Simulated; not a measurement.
Starting structure for the (001) surface of zinc-blende CdTe, c(2x2) half plane of Te (bottom of the slab: anion dimers).

```
CELL_PARAMETERS angstrom
      9.36209     0.00000     0.00000
      0.00000     9.36209     0.00000
      0.00000     0.00000    29.50000
ATOMIC_POSITIONS crystal
  Te 0.00000 0.09523 0.27956
  Te 0.00000 0.40477 0.27956
  Te 0.50000 0.09523 0.27956
  Te 0.50000 0.40477 0.27956
  Cd 0.25000 0.00000 0.32773
  Cd 0.25000 0.50000 0.32773
  Cd 0.75000 0.00000 0.32773
  Cd 0.75000 0.50000 0.32773
  Te 0.25000 0.25000 0.38383
  Te 0.25000 0.75000 0.38383
  Te 0.75000 0.25000 0.38383
  Te 0.75000 0.75000 0.38383
  Cd 0.00000 0.25000 0.43993
  Cd 0.00000 0.75000 0.43993
  Cd 0.50000 0.25000 0.43993
  Cd 0.50000 0.75000 0.43993
  Te 0.00000 0.00000 0.49603
  Te 0.00000 0.50000 0.49603
  Te 0.50000 0.00000 0.49603
  Te 0.50000 0.50000 0.49603
  Cd 0.25000 0.00000 0.55213
  Cd 0.25000 0.50000 0.55213
  Cd 0.75000 0.00000 0.55213
  Cd 0.75000 0.50000 0.55213
  Te 0.25000 0.25000 0.60824
  Te 0.25000 0.75000 0.60824
  Te 0.75000 0.25000 0.60824
  Te 0.75000 0.75000 0.60824
  Cd 0.00000 0.25000 0.66434
  Cd 0.00000 0.75000 0.66434
  Cd 0.50000 0.25000 0.66434
  Cd 0.50000 0.75000 0.66434
  Te 0.00000 0.00000 0.72044
  Te 0.50000 0.50000 0.72044
```

Method: PBE (plane waves to 420 eV, PAW).

Set-up: 34 atoms, 13.0 Å thick at the start with caps and adatoms (thin: gaps and levels are the slab's own); mesh 3x3x1; 0.025 eV smearing; dipole correction on; 8 atoms held, the rest relaxed; start symmetry kept, larger cells not searched; no spin, no spin-orbit, no U. Held atoms (counted from 1): 9, 10, 11, 12, 13, 14, 15, 16.

**Question.** Which atoms move most when this structure relaxes, how far, and what energy is gained?

**Answer.** the energy falls by 1.93 eV. It is one candidate, not shown to be the stable structure of the face. Moves over a fifth of the largest (Å, atoms counted from 1):

```
atom    Δx     Δy     Δz
----  ----  -----  -----
Cd30  0.00   0.62  -0.08
Cd32  0.00  -0.62  -0.08
Cd29  0.00  -0.59  -0.10
Cd31  0.00   0.59  -0.10
Te33  0.00   0.03   0.33
Te34  0.00  -0.03   0.33
Te1   0.00   0.03  -0.25
Te2   0.00  -0.03  -0.25
Te3   0.00   0.03  -0.25
Te4   0.00  -0.03  -0.25
Cd5   0.00   0.12  -0.05
Cd6   0.00  -0.12  -0.05
Cd7   0.00   0.12  -0.05
Cd8   0.00  -0.12  -0.05
```

Path of the relaxation:

```csv
step,E − E_final (eV)
1,1.932
2,0.902
3,0.300
4,0.016
5,0.003
6,0.000
7,0.000
```
